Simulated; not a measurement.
An input for Y-slab on GaS (a run towards one local minimum of the spacing) (facing atoms over hollows or bridges; layers strained to one cell):

Input:
```yaml
crystal:
  lattice:
    - [3.591342013, 0.0, 0.0]
    - [-1.795671006, 3.110193417, 0.0]
    - [0.0, 0.0, 33.97]
  atoms:
    - { symbol: S, position: [0.666666667, 0.333333333, 0.273999611] }
    - { symbol: Ga, position: [0.333333333, 0.666666667, 0.306056813] }
    - { symbol: Ga, position: [0.333333333, 0.666666667, 0.377895659] }
    - { symbol: S, position: [0.666666667, 0.333333333, 0.418521998] }
    - { symbol: Y, position: [0.333333333, 0.666666667, 0.474839002] }
    - { symbol: Y, position: [0.666666667, 0.333333333, 0.559117551] }
    - { symbol: Y, position: [0.333333333, 0.666666667, 0.642376193] }
    - { symbol: Y, position: [0.666666667, 0.333333333, 0.724055173] }
  symmetry: { detect: true }
basis:
  ecutwfc: 500
  ecutrho_ratio: 4
  xc_grid: 4
kpoints:
  mp_grid: { grid: [15, 15, 1] }
hamiltonian:
  xc: r2scan
  dispersion: none
  pseudopotentials: { kind: paw }
scf:
  n_extra_bands: 19
  occupations: { method: fermi_dirac, width: 0.05 }
  convergence: { dr2_threshold: 0.000000001 }
output:
  eigenvalues: true
efield:
  axis: 3
  dipole_correction: true
```

The numbers are results of r2SCAN (plane waves to 500 eV, PAW), not measurements. No spin–orbit coupling. Its k-point mesh 15×15×1, Fermi–Dirac width 0.05 eV. A dipole correction is on.

Q: Write the closing report of this run, without the band table and long remarks, to eight decimals at most.

A: 
```
SCF converged after 13 iterations
Free energy (F): -24833.380686 eV
Harris-Foulkes:  -24833.380686 eV  (|F-HF|=1.86e-10)
Internal energy: -24833.300912 eV  (E = F + TS)
E sigma→0 (E₀):  -24833.340799 eV
Entropy (-TS):   -0.079773 eV (-9.972 meV/atom)
Fermi energy:    3.470034 eV
Dipole field:    D = 0.024008 V/Å  (p = 0.050342 e·Å, saw-weighted, corrected)
Work function:   Φ+ = 3.3347 eV   Φ− = 4.1502 eV
Levels:          The Fermi level and band energies are counted from a zero that moves with the ramp; work functions are not
--- Per-component energies (eV) ---
  E_band       = -1127.473740
  E_kinetic    = 1662.195493
  E_local      = -79948.559863  (includes V_loc(G=0)·N_el)
  E_nonlocal   = 1110.526386
  E_hartree    = 39117.737830
  E_xc         = -977.747286
  E_vxc        = -1193.101716  (∫ρ·V_xc dr)
  E_paw        = -16593.630384  (= ΣΔE_a)
  E_vpaw       = -1058.962690  (= ΣTr[D̂ρ^β])
  E_aug_tail   = -0.000071  (compensation charges beyond the density's cutoff)
  E_vtau       = 63.749279  (kinetic-family band-sum trace: ∫τ·v_τ [+ j·A + Jᵃ·Aᵃ] dr)
  E_efield     = 0.000604  (sawtooth field / dipole correction)
  E_vefield    = 1.199616  (∫n·V_field dr)
  E_ewald      = 30798.317865
  E_core_change = -2.141487  (= ΣΔE_core)
  E_smearing   = -0.079773  (= −TS)
  E_closure    = 0.000000  (closes the sum)
  Σ components = -24833.380686   (vs F -24833.380686, Δ=0.00e0)
```

Cost: about 2.4 core-minutes (a rough figure).
